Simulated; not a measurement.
A periodic model of molten Ta8Si10O40: The frame is taken from the liquid, at a set temperature of 3000 K (mean kinetic temperature of the stretch 3564 K), run with the CHGNet potential and a short-range wall. O atoms were pushed apart under 1.9 Å during the dynamics, to hinder bonds among them. The volume is set by the preparation, not predicted. It is a model cell: composition and starting density were chosen by hand, and all elements were melted together. The stretch lasted under a few ps.

```
Ta4O20Si5
1.0
    9.38220     0.00000     0.00000
    0.00000     9.38220     0.00000
    0.00000     0.00000     9.38220
Ta Si O
8 10 40
Cartesian
  7.63689   3.95210   0.98281
  5.86264   9.06097   1.16211
  1.55864   7.79773   1.11138
  1.53538   5.57944   7.93069
  3.44706   0.75978   8.47381
  7.37654   0.14467   8.08801
  7.58870   6.28067   6.73383
  3.95925   7.52632   3.80056
  4.58089   9.31485   5.74268
  9.20351   1.66873   5.83978
  1.22856   2.83187   8.73073
  1.93476   0.57828   3.83057
  2.79110   3.55877   2.15727
  5.40471   4.72683   4.90182
  7.21677   9.04885   4.33477
  3.80669   6.48320   7.16488
  0.59735   3.42859   3.50694
  5.19647   2.84668   2.72014
  5.46595   8.85780   4.32029
  6.26013   0.33652   6.37827
  7.44246   9.17319   2.41453
  5.27122   6.39692   4.58898
  5.35070   6.52704   7.79217
  7.49779   7.60855   4.84149
  2.40642   2.80976   0.54191
  8.74981   1.40087   7.48550
  2.87187   6.74591   8.52322
  1.48424   4.43464   2.83230
  4.02992   5.11978   6.15974
  1.69916   1.35894   8.16575
  4.17803   4.30749   2.14311
  3.28439   2.36026   3.26670
  7.43437   7.98870   9.26185
  9.05252   5.67903   7.63775
  0.64363   6.39849   0.19082
  3.09486   8.90246   0.44209
  5.40430   0.49386   8.55805
  7.55366   0.97322   0.48254
  8.62884   8.25599   6.86024
  3.51774   0.11379   4.23280
  1.30739   0.70486   5.49693
  6.67407   5.48373   0.83112
  8.22716   0.71532   4.86870
  8.43552   3.68707   2.83844
  3.49382   7.92386   5.90701
  5.82672   3.19901   4.28802
  6.59729   4.65425   5.91295
  5.07048   7.61360   2.16914
  0.93608   2.01978   3.15722
  9.38164   3.47320   0.10758
  5.32149   1.21814   2.09021
  3.43189   0.81762   6.31495
  9.36684   3.21002   5.20435
  2.00031   6.46893   6.47083
  1.22001   8.80046   2.82893
  2.43127   6.76196   2.45130
  2.17345   3.80857   7.83170
  6.03330   2.96204   1.16343
```

All values below come from PBE, scalar-relativistic without spin-orbit coupling (plane waves to 420 eV, PAW). Sampling: the zone centre alone; Fermi-Dirac width 0.1 eV; no spin polarisation.

Question: What static pressure (without the ions' kinetic part) does the frame have on this sampling and cutoff?

Answer: -23.5 kbar

Question: Give the DFT forces beside those of the CHGNet potential, and the mean absolute difference of the components.

Answer: 
| atom | Fx | Fy | Fz | Fx CHGNet | Fy CHGNet | Fz CHGNet |
|---|---|---|---|---|---|---|
| Ta1 | -1.35 | 0.56 | 3.16 | -1.77 | 0.79 | 2.83 |
| Ta2 | 5.47 | 0.92 | 2.85 | 4.65 | 1.08 | 2.15 |
| Ta3 | 1.84 | -1.99 | 3.21 | 1.77 | -1.86 | 2.62 |
| Ta4 | -2.89 | -0.19 | 0.30 | -1.56 | -0.80 | 0.56 |
| Ta5 | 0.32 | 1.41 | -2.83 | 0.42 | 1.10 | -2.51 |
| Ta6 | 2.18 | -1.44 | -0.78 | 1.79 | -1.36 | -0.72 |
| Ta7 | -2.64 | 5.24 | -1.17 | -3.20 | 3.41 | -1.29 |
| Ta8 | 1.72 | -0.44 | -2.48 | 0.61 | -0.31 | -0.92 |
| Si9 | 3.24 | -0.50 | -0.70 | 2.84 | -0.98 | -0.99 |
| Si10 | 1.41 | -3.00 | -1.38 | 1.43 | -2.66 | -0.85 |
| Si11 | 1.64 | -1.40 | 1.43 | 2.21 | -1.28 | 1.47 |
| Si12 | -3.09 | 3.42 | 2.11 | -2.33 | 2.57 | 1.42 |
| Si13 | -1.82 | -2.68 | -0.27 | -2.10 | -2.40 | -1.07 |
| Si14 | -2.71 | 1.41 | 3.33 | -2.79 | 1.89 | 3.65 |
| Si15 | -1.25 | -0.88 | -3.27 | -1.62 | -0.18 | -3.27 |
| Si16 | 3.39 | 0.49 | -4.13 | 1.72 | 1.02 | -3.83 |
| Si17 | -9.37 | -0.56 | 4.75 | -9.72 | 0.24 | 4.56 |
| Si18 | -1.99 | -1.18 | -2.24 | -2.02 | -1.20 | -1.68 |
| O19 | 1.78 | 0.47 | 0.88 | 1.77 | 1.20 | 0.84 |
| O20 | -2.59 | -0.99 | -0.63 | -2.59 | -0.70 | -0.54 |
| O21 | -1.99 | -1.55 | 3.02 | -1.88 | -1.32 | 3.05 |
| O22 | -0.63 | -1.93 | -2.23 | -0.51 | -1.69 | -2.83 |
| O23 | 1.37 | 1.16 | -1.25 | 2.13 | 1.16 | -1.18 |
| O24 | 1.03 | -5.09 | 2.09 | 1.77 | -4.92 | 2.50 |
| O25 | 1.60 | 0.40 | 4.06 | 1.59 | 0.27 | 4.53 |
| O26 | 0.74 | 2.41 | -2.74 | 0.26 | 1.86 | -2.71 |
| O27 | 2.47 | 0.85 | 3.03 | 2.49 | 1.00 | 3.08 |
| O28 | 4.83 | 3.06 | -2.49 | 4.85 | 2.90 | -2.25 |
| O29 | 0.61 | -1.55 | -1.46 | 0.11 | -2.17 | -1.49 |
| O30 | -0.67 | -0.20 | 0.33 | -1.29 | 0.08 | 0.51 |
| O31 | 2.04 | 0.27 | 0.68 | 2.25 | -0.14 | 0.80 |
| O32 | 1.29 | 0.88 | -1.48 | 1.42 | 0.97 | -1.55 |
| O33 | -1.82 | 0.69 | -0.61 | -1.91 | 1.13 | -0.88 |
| O34 | -2.89 | -1.39 | -1.79 | -3.38 | -1.34 | -2.02 |
| O35 | 1.10 | 2.15 | 2.47 | 1.19 | 2.09 | 2.61 |
| O36 | -0.97 | -0.38 | 0.41 | -1.11 | -0.49 | 0.35 |
| O37 | -2.24 | -0.06 | 1.87 | -1.58 | -0.19 | 2.02 |
| O38 | -0.76 | 0.33 | -2.68 | -0.59 | 0.28 | -1.75 |
| O39 | -2.65 | -2.17 | 2.02 | -2.46 | -2.12 | 1.25 |
| O40 | -3.59 | -1.00 | -3.82 | -3.08 | -1.11 | -4.28 |
| O41 | -1.73 | 1.37 | -2.44 | -2.26 | 1.35 | -2.33 |
| O42 | 2.87 | -1.94 | 0.00 | 3.11 | -1.79 | 0.10 |
| O43 | 1.05 | 3.19 | 0.25 | 0.95 | 3.07 | 0.14 |
| O44 | -0.73 | 1.29 | -2.14 | -0.88 | 1.18 | -2.45 |
| O45 | 3.86 | -1.79 | 0.75 | 4.40 | -1.93 | 0.40 |
| O46 | -2.17 | 0.97 | -3.04 | -2.36 | 0.57 | -3.49 |
| O47 | 4.39 | 2.75 | 2.81 | 5.16 | 2.83 | 3.14 |
| O48 | -1.73 | 0.41 | 0.57 | -1.10 | 0.67 | 0.08 |
| O49 | 2.66 | -7.37 | -1.11 | 3.06 | -8.12 | -0.99 |
| O50 | -1.12 | 0.44 | -1.14 | -1.49 | 0.16 | -1.01 |
| O51 | -2.00 | -1.56 | 1.29 | -1.93 | -1.58 | 1.51 |
| O52 | 0.73 | 3.11 | 7.04 | 1.28 | 3.61 | 6.84 |
| O53 | 1.00 | -0.04 | 0.01 | 1.15 | -0.14 | 0.05 |
| O54 | -1.45 | -1.54 | -1.70 | -1.29 | -1.29 | -1.99 |
| O55 | 0.42 | 1.33 | -1.06 | 0.33 | 1.57 | -0.42 |
| O56 | 1.29 | 1.16 | -1.12 | 1.43 | 1.27 | -0.82 |
| O57 | -0.91 | 0.36 | -1.59 | -1.09 | 0.85 | -1.73 |
| O58 | 1.43 | 2.30 | 1.05 | 1.75 | 1.87 | 0.76 |
(forces in eV/Å)
Mean absolute difference 0.324 eV/Å against an r.m.s. DFT component of 2.31 eV/Å.
